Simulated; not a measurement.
Start from Pb in the fcc (Cu type) structure (space group Fm-3m, No. 225; a = 5.040 Å; relaxed with 0.1 eV smearing). Axes: x, y, z lie along the cube axes.

Method: plane-wave PAW DFT at the PBE level (unnamed code 420 eV), no spin-orbit coupling.

Perturbation: tensile biaxial strain of 1.50 % in the plane normal to [001], as in epitaxy on a mismatched substrate; the out-of-plane cell vector and the atoms relax.

Question: What does the calculation give for the in-plane stress after the change?

Answer: The mean in-plane stress (compression positive) amounts to -0.4 GPa.

Question: Predict the new ratio −ε⊥/ε∥.

Answer: The ratio −ε⊥/ε∥ amounts to 1.48.

Question: Estimate the effect on the energy relative to the base.

Answer: The energy goes up by 1.2 meV/atom.

No phonon test of stability was made.
